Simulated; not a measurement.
TiC (rock salt; ideal stoichiometry), cell Ti32C32, with the crystal as the starting point [in the run: it stayed crystalline; mean temperature 2466 K (target 2550 K)]; MD at a mean temperature of 2466 K and a mean pressure of -1.9 GPa, 1.6 ps sampled (in preparation the cell's shape was held), k-points: one point, (1/4, 1/4, 1/4), no spin polarisation or spin-orbit coupling.

Prepared at the same level. The single k-point off the zone centre breaks the cell's symmetry and adds a spurious shear stress. The cell wasn't fully relaxed to the target pressure: the run's mean is -1.9 GPa. On the run's last frame a denser k-mesh moved the forces by 0.087 eV/Å rms, the static pressure by -0.26 GPa and the free energy by -9 meV/atom, which is about how far such values are converged. Warnings of the run: stress scf threshold loose, symmetry auto disabled.

Q: What is the computed coordination of C (bonds up to C-Ti 3.06 Å); Ti-C-Ti angle (PBE run with an electronic-structure code)?

A: 
- coordination of C (bonds up to C-Ti 3.06 Å) = 6.00 (6-fold 100 %)
- Ti-C-Ti angle = mean 106°, spread 32°, most frequent near 88°
